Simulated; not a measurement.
For Cu2ZnSnSe4 (I-4, No. 82; start mp-1078918; the kesterite structure), LDA (PAW) gives:

```
Property                          Result
------------------------------  --------
equilibrium lattice constant a   5.597 Å
c axis length                   11.191 Å
```

**Question.** What does PBE-D3(BJ) (PAW) give for the same quantities?

**Answer.** 
- lattice constant a: 5.682 Å (increases by 1.5 %)
- lattice parameter c: 11.354 Å (increases by 1.5 %)

Changes are worked out from the printed values.

Unless a cell is named, each level is at its own relaxed cell (LDA 21.91, PBE-D3(BJ) 22.91 Å³/atom).

Caveats: the relaxation could not lower the start's symmetry, so the cell can be a saddle point above a distorted one (LDA, PBE-D3(BJ)). The program's density-functional and Hartree–Fock values are scalar-relativistic unless marked +SOC, with PAW data made under PBE.

A start named mp-… is a Materials Project structure.
